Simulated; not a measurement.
# Pressure series in AlAs

Base system: AlAs in the wurtzite structure (space group P6_3mc, No. 186; a = 4.003 Å, c = 6.581 Å; a model cell, its experimental status unchecked).

Cell and atoms are relaxed at each pressure.

Level of theory: PBEsol, scalar-relativistic without spin-orbit coupling, earlier PAW set.

```tsv
pressure (GPa)	volume per atom (Å³/atom)
-2	23.516
-1	23.160
0	22.833
1.8	22.299
9	20.644
18	?
30	17.807
45	16.543
60	15.573
```

### Question
Fit the third-order Birch–Murnaghan form P(V) = (3B₀/2)[(V₀/V)^(7/3) − (V₀/V)^(5/3)]·[1 + (3/4)(B₀′ − 4)((V₀/V)^(2/3) − 1)] (squares taken in P) to the rows shown and predict the withheld row.

### Answer
Least squares on the printed values gives V₀ = 22.833 Å³/atom, B₀ = 74.0 GPa, B₀′ = 3.9; this predicts 19.204 Å³/atom, and the run gives 19.195 Å³/atom, 0.009 lower.

Load acts through the strain it causes; cell and atoms are relaxed under it. No phonon test of stability was made. No other phases were tried under pressure. This is not the structure that AlAs has at room temperature and ambient pressure.
